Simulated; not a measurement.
Seebeck coefficient (μV/K, mean over directions) of p-type BN (R3m) against carrier density, PBEsol+D3BJ, rigid bands run with an electronic-structure code. Computed gap 3.97 eV; densities at which minority carriers matter at this gap, or further valleys turn the trend, are left out. Conductivity mass 0.91 mₑ (harmonic mean over directions), N_v = 3.6e20 cm⁻³ at 300 K.

```json
[
 {"hole density": "1e16 cm⁻³", "300 K": "1095", "500 K": "1142"},
 {"hole density": "1e17 cm⁻³", "300 K": "897", "500 K": "[?]"},
 {"hole density": "1e18 cm⁻³", "300 K": "[?]", "500 K": "745"},
 {"hole density": "3e18 cm⁻³", "300 K": "604", "500 K": "650"},
 {"hole density": "1e19 cm⁻³", "300 K": "500", "500 K": "547"},
 {"hole density": "3e19 cm⁻³", "300 K": "405", "500 K": "452"},
 {"hole density": "1e20 cm⁻³", "300 K": "[?]", "500 K": "348"},
 {"hole density": "3e20 cm⁻³", "300 K": "208", "500 K": "254"},
 {"hole density": "1e21 cm⁻³", "300 K": "111", "500 K": "154"}
]
```

Question: Fill in the missing entries.

Answer: 
- 1e17 cm⁻³, 500 K: 943
- 1e18 cm⁻³, 300 K: 698
- 1e20 cm⁻³, 300 K: 302

Rigid bands with a gap fixed in temperature, one relaxation time for all states, no polarons or phonon drag, and whether or not such doping can be reached. Spin-orbit coupling is left out. Geometry: cell and atoms relaxed with PBEsol+D3(BJ).

Computed structure, not matched to a measured one here, so possibly hypothetical: BN (R3m).
